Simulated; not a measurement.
Band offset of MgO/AlN (001) on MgO by the potential line-up, from a (001) superlattice of 6 layers of MgO and 6 of AlN (both in the rock salt type), in-plane lattice that of MgO; the cell holds Mg6O6Al6N6 (AlN held in this type, which need not be the stable form). Offsets are the edge of AlN less that of MgO.

Levels used, each named beside its values: PBE (plane waves to 420 eV, PAW); HSE06 (plane waves to 420 eV, PAW). Geometries and values that name no level are of the first. Scalar-relativistic, without spin–orbit coupling; PBE gaps are too small against experiment. Its k-point mesh 8×8×1, Fermi–Dirac width 0.01 eV. HSE06 ran on meshes of its own (7×7×5); its edges and gaps are taken over the mesh and over extra points off it, mostly where PBE has its edges.

```
quantity (eV)                                          MgO     AlN
---------------------------------------------------  -----  ------
valence edge over the bulk's mean potential (HSE06)  3.639   5.613
conduction edge over the same (HSE06)                9.813  10.316
```

In the superlattice the mean electrostatic potential energy in AlN lies +1.103 eV against that in MgO (PBE).

Q: Work out the offsets and the type of alignment.

A: Valence: 5.613 − (3.639) + (+1.103) = +3.08 eV. Conduction: 10.316 − (9.813) + (+1.103) = +1.61 eV. The junction is type II (staggered).
